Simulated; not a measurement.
Consider this model of amorphous silicon (Si$_{64}$).

```
Si
1.0
   10.83301     0.10747    -0.13887
    0.10747    10.96881    -0.69459
   -0.13887    -0.69459    10.60149
Si
64
Direct
  0.08456   0.29039   0.81934
  0.90022   0.04323   0.54669
  0.10515   0.97360   0.46700
  0.88237   0.45937   0.63984
  0.95318   0.26497   0.19876
  0.41002   0.86644   0.59294
  0.19928   0.90453   0.10133
  0.94199   0.08096   0.93558
  0.58728   0.86058   0.45395
  0.67536   0.41726   0.61820
  0.45739   0.74568   0.30036
  0.38937   0.36354   0.63516
  0.27137   0.75410   0.42899
  0.80629   0.41403   0.28191
  0.16745   0.90683   0.78865
  0.74793   0.72400   0.50557
  0.85981   0.62549   0.31783
  0.81783   0.57316   0.83774
  0.83622   0.92946   0.22970
  0.13043   0.17857   0.29058
  0.32587   0.42484   0.02566
  0.59726   0.61213   0.59473
  0.51008   0.83641   0.93304
  0.81718   0.39918   0.94203
  0.82691   0.09926   0.12112
  0.14217   0.76062   0.92841
  0.21668   0.11751   0.80451
  0.18104   0.39899   0.30580
  0.12270   0.27277   0.51248
  0.46135   0.10129   0.18069
  0.44743   0.71379   0.73412
  0.41450   0.88273   0.13664
  0.62816   0.15373   0.06127
  0.18155   0.61914   0.57823
  0.25822   0.40873   0.80782
  0.63773   0.99618   0.88271
  0.25143   0.11083   0.57816
  0.56632   0.16728   0.37172
  0.52930   0.48785   0.99337
  0.63688   0.36902   0.39829
  0.64654   0.66516   0.96738
  0.51158   0.55068   0.38424
  0.07867   0.68125   0.29196
  0.46080   0.16119   0.56300
  0.84410   0.89936   0.85573
  0.29577   0.24412   0.14296
  0.26124   0.62043   0.78741
  0.33232   0.47860   0.46024
  0.15443   0.09755   0.02801
  0.94046   0.24903   0.64811
  0.55636   0.36830   0.78856
  0.92943   0.73023   0.95068
  0.14802   0.51944   0.13304
  0.08284   0.81752   0.59961
  0.80370   0.72702   0.13176
  0.81255   0.20750   0.81235
  0.67195   0.36921   0.09423
  0.60023   0.15076   0.74819
  0.72049   0.01810   0.40789
  0.38661   0.97488   0.79763
  0.87354   0.85774   0.63787
  0.05252   0.88714   0.25839
  0.03919   0.47320   0.48449
  0.01461   0.36818   0.02622
```

The numbers are results of PBE, scalar-relativistic without spin-orbit coupling (plane waves to 420 eV, PAW), not measurements. Neutral PBE cell, a single point on the relaxed geometry, which sets pressure and energy: sampling: a 2×2×2 Γ-centred mesh; Fermi-Dirac width 0.05 eV; no spin polarisation.

It comes from a melt-quench run on a machine-learned potential (CHGNet), relaxed afterwards by DFT. The hot cell started wider than the set density and was brought back towards it in steps. It is the lowest in DFT energy of 2 quenches. It is a model cell: composition and starting density were chosen by hand, and all elements were melted together. No dispersion term was used. A short ab initio anneal came between quench and relaxation. Its density started from a set value of 2.36 and ended at 2.38 g/cm³. The quench (nominally 150 K/ps over its main leg) was far faster than any real one, so the model tends to hold more defects than a real film. Values belong to this one cell and scatter from quench to quench. Volume and shape were free in the relaxation.

Problem. Give the pressure, the energy against reference phases and the spacing of the highest filled and lowest empty levels.

Solution. 
```json
{
  "Pressure on a 2×2×2 Γ-centred mesh": "0.20 GPa",
  "Largest force and stress component on that mesh (the relaxation ran on one k-point at (1/4, 1/4, 1/4))": "0.25 eV/Å and 0.7 GPa",
  "Energy relative to silicon (lowest mix at this level among the phases computed, not always the ambient ones)": "30.7 kJ/mol of atoms",
  "Gap on a 2×2×2 Γ-centred mesh (PBE)": "within the smearing (under twice its width)"
}
```

Problem. At PBE and the zone centre, how localised are the states just below and above the Fermi level (participation number: the atoms over which a state spreads)?

Solution. The highest filled state is spread over 33.6 atoms' worth, largest on Si60, with weights by element (charge in smoothed Voronoi cells) Si 1.00. The lowest empty state is spread over 28.4 atoms' worth, largest on Si13, with weights by element (charge in smoothed Voronoi cells) Si 1.00.

The levels at the Fermi energy are partly filled. A closed spacing in one fast-quenched cell at PBE doesn't show the material to be a metal.

Bonds are counted up to Si-Si 2.68 Å.
